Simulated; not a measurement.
SiC under load (space group P6_3mc), PBEsol with spin-orbit coupling, rigid bands. Condition of this run: biaxial stress xx = yy = 2 GPa (compression positive) (the target of the relaxation). Band gap 2.08 eV, N_c = 1.09e19 cm⁻³ and N_v = 6.42e19 cm⁻³ at 300 K, conductivity masses along z (a = (3.07, 0.00, 0.00) Å; b = (-1.53, 2.66, 0.00) Å; c = (0.00, 0.00, 5.05) Å) of 0.264 mₑ (electrons) and 1.53 mₑ (holes). Take k_BT = 0.02585 eV.

Find the intrinsic carrier density and the intrinsic Fermi level.

n_i = √(N_c N_v) exp(−E_g/2k_BT) = 2.65e19 × exp(−40.23) = 8.9e1 cm⁻³. The level lies (k_BT/2) ln(N_v/N_c) = 23 meV from mid-gap (positive towards the conduction band). Each 0.1 eV added to the gap lowers n_i by a factor of 6.9.

A film of it is 3 nm thick, with its normal along the direction named. Estimate the confinement energies in an infinite well.

ħ²π²/(2m t²) = 0.376 eV·nm²/(m/mₑ × t²) gives 158 meV for electrons and 27.3 meV for holes, so the gap would widen to about 2.27 eV. Finite barriers and nonparabolic bands lower this, and with several valleys or bands the heaviest mass along the normal sets the lowest level, not this average.

What thermal injection velocity √(2k_BT/πm) limits a ballistic channel along the direction named?

1.05e7 cm/s for electrons and 4.35e6 cm/s for holes, a ratio of √(m_h/m_e) = 2.41, for dilute carriers.

Rigid bands with the computed gap; masses take one relaxation time for all states.
